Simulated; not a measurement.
Starting structure for OH on the 1x1 (111) surface of fcc Rh, one in a 2x2 cell, started at the site 'bridge Rh-Rh (span 2.7 Å)'.

```xyz
18
Lattice="5.4164 0.0000 0.0000 -2.7082 4.6908 0.0000 0.0000 0.0000 26.0000" Properties=species:S:1:pos:R:3 pbc="T T T"
Rh     0.0000     1.5636     9.7330
Rh    -1.3541     3.9090     9.7330
Rh     2.7082     1.5636     9.7330
Rh     1.3541     3.9090     9.7330
Rh     1.3541     0.7818    11.9106
Rh     0.0000     3.1272    11.9106
Rh     4.0623     0.7818    11.9106
Rh     2.7082     3.1272    11.9106
Rh     0.0000     0.0000    14.0894
Rh    -1.3541     2.3454    14.0894
Rh     2.7082     0.0000    14.0894
Rh     1.3541     2.3454    14.0894
Rh     0.0000     1.5636    16.2670
Rh    -1.3541     3.9090    16.2670
Rh     2.7082     1.5636    16.2670
Rh     1.3541     3.9090    16.2670
O      0.6771     0.3909    17.8870
H      1.2271     0.3909    18.6870
```

Level of theory: PBE (plane waves to 420 eV, PAW).

Model: 18-atom slab, 6.5 Å thick at the start under the adsorbate (thin: gaps and levels are the slab's own), 6x6x1 mesh, Fermi-Dirac 0.1 eV, dipole correction, 8 atoms held, the rest relaxed; no symmetry held; no spin, no spin-orbit, no U, no dispersion correction. Held atoms (counted from 1): 1, 2, 3, 4, 5, 6, 7, 8.

Q: Which atoms move most when this structure relaxes, how far, and what energy is gained?

A: the energy falls by 0.23 eV. At the end it is bonded to 2 Rh. In PBE it is, or lies within 0.03 eV of, the lowest of the starts that converged. Moves over a fifth of the largest (Å, atoms counted from 1):

| atom | Δx | Δy | Δz |
|---|---|---|---|
| H18 | 0.21 | 0.44 | -0.25 |

Path of the relaxation:

```json
[
 {"step": "1", "E − E_final (eV)": "0.235", "largest force component (eV/Å)": "0.713"},
 {"step": "2", "E − E_final (eV)": "0.097", "largest force component (eV/Å)": "0.858"},
 {"step": "3", "E − E_final (eV)": "0.050", "largest force component (eV/Å)": "1.177"},
 {"step": "4", "E − E_final (eV)": "0.008", "largest force component (eV/Å)": "0.346"},
 {"step": "5", "E − E_final (eV)": "0.002", "largest force component (eV/Å)": "0.234"},
 {"step": "6", "E − E_final (eV)": "0.000", "largest force component (eV/Å)": "0.009"},
 {"step": "7", "E − E_final (eV)": "0.000", "largest force component (eV/Å)": "0.009"}
]
```
